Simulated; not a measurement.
The starting structures come from a database of crystals and need not be the phases stable at ambient conditions.

Consider the following.

```yaml
crystal:
  lattice:
    - [4.63327, 0.00000, 0.00000]
    - [-2.31663, 4.01253, 0.00000]
    - [0.00000, 0.00000, 7.60243]
  atoms:
    - { symbol: Cd, position: [0.33333, 0.66667, 0.00036] }
    - { symbol: Cd, position: [0.66667, 0.33333, 0.50036] }
    - { symbol: Te, position: [0.33333, 0.66667, 0.37464] }
    - { symbol: Te, position: [0.66667, 0.33333, 0.87464] }
```

Space group of this cell: P6_3mc, wurtzite. The cell is taken as given.

The numbers are results of r2SCAN (plane waves, PAW), not measurements.

The current runs along the normal of the first two printed vectors; no spin-orbit coupling. Scaled by the factor s: the length along the current (ions clamped). Meshes 12×12×4 and 12×12 across the current in all rows.

| s | mean pressure (GPa) | band gap (eV) |
|---|---|---|
| 0.97 | 1.3 | ? |
| 1.00 | -0.1 | 1.20 |
| 1.03 | -1.1 | 1.07 |

**Question.** Take the slope of the band gap against ln s from the two given rows, extrapolate to s = 0.97, and say what the run there gives.

**Answer.** Slope = (1.07 − 1.20) / ln 1.03 = -4.40 eV. The line gives 1.20 + (-4.40) × ln 0.97 = 1.33 eV. The run gives 1.34 eV, on the line within the rounding of the gaps.
